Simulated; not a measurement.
System: Si-vacancy pair (Si on one host In site, one In site vacant) in zinc-blende InP (charge state -2). The step: one In atom jumps into the vacancy from a nearby In site (Si-vacancy distance between ideal sites 4.21 → 7.30 Å); the atom moves 4.07 Å along (0.48, -0.01, -0.48) of the unit cell; the moving atom starts with neighbours P at 2.54, 2 P at 2.61, P at 2.62 Å and ends with P at 2.56, P at 2.60, P at 2.60, P at 2.69 Å. DFT values are from the program (plane-wave PAW, 420 eV unless said) in a cell of 64 host sites, spin-restricted, static, with no finite-size correction. The charge state is imposed; whether it is stable for some Fermi level was not computed. Forms of the defect that were not tried may lie lower. For the PBE band: the saddle point's order was not checked.

```csv
Level,Forward barrier (eV),Cost of the band or of the saddle's single point
"PBE, one k-point at (0.250, 0.250, 0.250), band relaxed",1.85,around 40 core-minutes (rough)
"PBE, a 2×2×2 k-point mesh shifted by half a step, same geometries",1.87,around 4 core-minutes (rough)
"r2SCAN at 500 eV, one k-point at (0.250, 0.250, 0.250), same geometries",(withheld),very roughly 2.5 core-minutes
```

**Question.** Some entries are withheld; supply them.

**Answer.** 
- r2SCAN at 500 eV, one k-point at (0.250, 0.250, 0.250), same geometries, Forward barrier (eV): 2.03

The program is a quantum-chemistry and plane-wave code.
